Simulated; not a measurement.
Here is the system:

```xyz
4
Lattice="3.2795 0.0000 0.0220 -1.6397 2.8401 -0.0110 0.0355 0.0000 5.2937" Properties=species:S:1:pos:R:3 pbc="T T T"
Zn    -0.0038     1.8933     0.0078
Zn     1.6537     0.9469     2.6656
O      0.0173     1.8937     2.0144
O      1.6748     0.9464     4.6723
```

No spin polarisation.

The values are results of PBE, PAW, 420 eV (no SOC), not measurements. Γ-centred 12×12×6 mesh, Fermi–Dirac width 0.05 eV.

What is the computed electron mass?

0.14 mₑ (at Γ).

Predict the band gap.

0.74 eV.

The cells carry an imposed strain or load. Masses are band curvatures over ±0.01 Å⁻¹ around the edge. Whether these cells are dynamically stable was not tested. The cell was made from ZnO in the wurtzite structure (space group P6_3mc, No. 186) by this change: tensor shear ε_xz = +0.67 %.
